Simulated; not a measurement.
Consider a 16-atom cell of (Zn,Ti)O started in the rock salt structure, site fractions Zn 0.250, Ti 0.750, short-range order -0.11 in the first shell of the mixed sites (0 is random, a negative value favours unlike neighbours), space group Pm at the end. Its start:

```yaml
crystal:
  lattice:
    - [0.03813, 5.07737, 4.12755]
    - [4.06587, 0.05993, 4.09516]
    - [4.08639, 5.07067, 0.04054]
  atoms:
    - { symbol: Zn, position: [0.96883, 0.03139, 0.95077] }
    - { symbol: Ti, position: [0.00437, 0.99143, 0.50747] }
    - { symbol: Ti, position: [0.98437, 0.55051, 0.98682] }
    - { symbol: Ti, position: [0.01134, 0.46973, 0.51138] }
    - { symbol: Ti, position: [0.51010, 0.98731, 0.01272] }
    - { symbol: Zn, position: [0.46598, 0.02575, 0.45405] }
    - { symbol: Ti, position: [0.50904, 0.47194, 0.01018] }
    - { symbol: Ti, position: [0.48395, 0.54814, 0.48699] }
    - { symbol: O, position: [0.19302, 0.28594, 0.19485] }
    - { symbol: O, position: [0.25270, 0.27260, 0.74986] }
    - { symbol: O, position: [0.26572, 0.71958, 0.26711] }
    - { symbol: O, position: [0.31808, 0.69069, 0.82415] }
    - { symbol: O, position: [0.76023, 0.26206, 0.25560] }
    - { symbol: O, position: [0.69126, 0.28467, 0.69675] }
    - { symbol: O, position: [0.81542, 0.68871, 0.32318] }
    - { symbol: O, position: [0.76559, 0.71954, 0.76813] }
```

Level of theory: PBE (plane waves to 420 eV, PAW). No spin–orbit coupling; the runs are not spin-polarised. Its k-point mesh 5×5×5, Fermi–Dirac width 0.05 eV.

Q: Predict the alloy's volume and bond lengths.

A: 
| Property | Result |
|---|---|
| volume per atom | 12.01 Å³ |
| O–Ti bonds | 2.037 Å on average, from 1.919 to 2.178 (30) |
| O–Zn bonds | 2.234 Å on average, from 2.234 to 2.234 (2) |
| check of the structure type | not passed: over a tenth of the atoms count other neighbours than the ideal type within 1.2 times their shortest bond (scaled by covalent radii), so no mixing enthalpy is given |
